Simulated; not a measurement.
Reference: Hf (P6_3/mmc), PBEsol, rigid bands (plane waves, PAW, scalar-relativistic); axes and stresses refer to this cell.

```
Hf
1.0
    3.15753     0.00000     0.00000
   -1.57876     2.73450     0.00000
    0.00000     0.00000     5.00535
Hf
2
Cartesian
  0.00000   1.82300   1.25134
  1.57876   0.91150   3.75401
```

- Drude plasma energy = 4.2 eV
- density of states at the Fermi level per atom = 0.69 states/eV
- root-mean-square Fermi velocity = 4.6 ×10⁵ m/s

```json
[
 {"Change": "biaxial stress xx = yy = 2 GPa (compression positive)", "Drude plasma energy": "…", "density of states at the Fermi level per atom": "0.70 states/eV", "root-mean-square Fermi velocity": "4.5 ×10⁵ m/s"},
 {"Change": "functional PBE, cell relaxed with it", "Drude plasma energy": "4.1 eV", "density of states at the Fermi level per atom": "0.70 states/eV", "root-mean-square Fermi velocity": "…"},
 {"Change": "hydrostatic pressure -2 GPa", "Drude plasma energy": "4.2 eV", "density of states at the Fermi level per atom": "…", "root-mean-square Fermi velocity": "4.6 ×10⁵ m/s"},
 {"Change": "uniaxial stress zz = -1 GPa (compression positive)", "Drude plasma energy": "4.2 eV", "density of states at the Fermi level per atom": "…", "root-mean-square Fermi velocity": "4.6 ×10⁵ m/s"}
]
```

Question: Fill in the missing entries.

Answer: 
- biaxial stress xx = yy = 2 GPa (compression positive), Drude plasma energy: 4.2 eV
- functional PBE, cell relaxed with it, root-mean-square Fermi velocity: 4.6 ×10⁵ m/s
- hydrostatic pressure -2 GPa, density of states at the Fermi level per atom: 0.70 states/eV
- uniaxial stress zz = -1 GPa (compression positive), density of states at the Fermi level per atom: 0.70 states/eV

Metals at this level; values at 300 K, both spins, means over directions. As a rough test of the mesh, the Fermi surface's area from every second k point differs by up to 6 %. Spin-orbit coupling is left out unless a row names it. Stresses and pressures are the targets of the relaxation.  The structure type is held under load, also where the real crystal would transform.
